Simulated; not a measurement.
Base system: BN in the zinc blende structure (space group F-43m, No. 216; a = 3.606 Å).

Levels (PAW): PBEsol (420 eV, spin-orbit coupling left out); HSE06 (420 eV, no SOC).

Its gap is 4.30 eV with PBEsol and 5.80 eV with HSE06.

One thing is altered: every N is replaced by Bi; the structure is relaxed again.

With PBEsol the gap becomes 0.45 eV.

If the HSE06 correction stayed the same, what would the HSE06 gap be, and what does the HSE06 run give?

A rigid correction of +1.50 eV gives 1.95 eV. The HSE06 run gives 1.01 eV, so the correction itself changes by -0.94 eV.

Single points use the geometry relaxed with PBEsol. HSE06 gaps are upper bounds (no full band path). Spin-orbit coupling, missing from the scalar runs, can matter with Bi. No phonon test of stability was made. As relaxed here, BiB is a hypothetical phase, not in the database extracts checked.
